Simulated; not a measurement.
Input:

```yaml
crystal:
  lattice:
    - [3.78585, 0.00000, 0.00000]
    - [0.00000, 3.78585, 0.00000]
    - [0.00000, 0.00000, 3.79795]
  atoms:
    - { symbol: W, position: [0.00000, 0.00000, 0.00000] }
    - { symbol: O, position: [0.00000, 0.00000, 0.50000] }
    - { symbol: O, position: [0.50000, 0.00000, 0.00000] }
    - { symbol: O, position: [0.00000, 0.50000, 0.00000] }
```

All values below come from r2SCAN with spin-orbit coupling, rigid bands (plane waves, PAW). Condition of this run: biaxial stress xx = yy = 2 GPa (compression positive) (the target of the relaxation). How the cell was made: cell and atoms relaxed with r2SCAN, then loaded as said.

Task: Predict the electron conductivity mass (n e² τ/σ) at 300 K, by direction if it differs.

Result: 0.29 (x), 0.29 (y), 0.30 (z) mₑ.

Task: What conductivity effective mass do dilute holes have at 300 K?

Result: 2.1 (x), 2.1 (y), 1.65 (z) mₑ.

Task: And the band gap?

Result: 0.75 eV at this level; semilocal functionals usually fall short of the measured gap.

Rigid bands, one relaxation time for all states, no polarons.

WO3 under load (space group P4/mmm) is not the form stable at room temperature and pressure; it is a metastable, high-pressure, high- or low-temperature or hypothetical form.
